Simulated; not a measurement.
The starting structures come from a database of crystals and need not be the phases stable at ambient conditions.

**Evanescent states of Na2CO3 (P6_3/mmc, not sure to be the ambient phase, 12 atoms a cell, 11.9 Å³ an atom) along the normal of (110)**

Method: r2SCAN (plane waves, PAW).

The gap is the functional's own, uncorrected, and κ follows it; spin-orbit coupling is left out. Mid-gap values are interpolated between the computed energies.

Energies count from the valence-band top; κ is the least over a 6×4 mesh across the current.

```json
[
 {"E (eV)": "0.10", "κ (1/Å)": "0.182", "where": "Γ"},
 {"E (eV)": "0.28", "κ (1/Å)": "0.297", "where": "Γ"},
 {"E (eV)": "0.47", "κ (1/Å)": "0.363", "where": "Γ"},
 {"E (eV)": "0.67", "κ (1/Å)": "0.409", "where": "Γ"},
 {"E (eV)": "0.85", "κ (1/Å)": "0.434", "where": "Γ"},
 {"E (eV)": "1.04", "κ (1/Å)": "0.446", "where": "Γ"},
 {"E (eV)": "1.24", "κ (1/Å)": "0.453", "where": "Γ"},
 {"E (eV)": "1.43", "κ (1/Å)": "0.457", "where": "Γ"},
 {"E (eV)": "1.61", "κ (1/Å)": "0.457", "where": "Γ"},
 {"E (eV)": "1.80", "κ (1/Å)": "0.455", "where": "Γ"},
 {"E (eV)": "2.00", "κ (1/Å)": "0.450", "where": "Γ"},
 {"E (eV)": "2.19", "κ (1/Å)": "0.442", "where": "Γ"},
 {"E (eV)": "2.38", "κ (1/Å)": "0.431", "where": "Γ"},
 {"E (eV)": "2.56", "κ (1/Å)": "0.417", "where": "Γ"},
 {"E (eV)": "2.75", "κ (1/Å)": "0.400", "where": "Γ"},
 {"E (eV)": "2.94", "κ (1/Å)": "0.379", "where": "Γ"},
 {"E (eV)": "3.13", "κ (1/Å)": "0.353", "where": "Γ"},
 {"E (eV)": "3.33", "κ (1/Å)": "0.321", "where": "Γ"},
 {"E (eV)": "3.52", "κ (1/Å)": "0.281", "where": "Γ"},
 {"E (eV)": "3.71", "κ (1/Å)": "0.231", "where": "Γ"},
 {"E (eV)": "3.90", "κ (1/Å)": "0.158", "where": "Γ"}
]
```

Task: How thick must the barrier be to attenuate the transmission by 10^4 when the electrodes' Fermi level lies at 1.43 eV, and what attenuation does that film give at 1.04 eV?

Result: d = 4 ln 10 / (2 × 0.457) = 10.1 Å. At 1.04 eV it gives 4 × 0.446/0.457 = 3.9 decades.
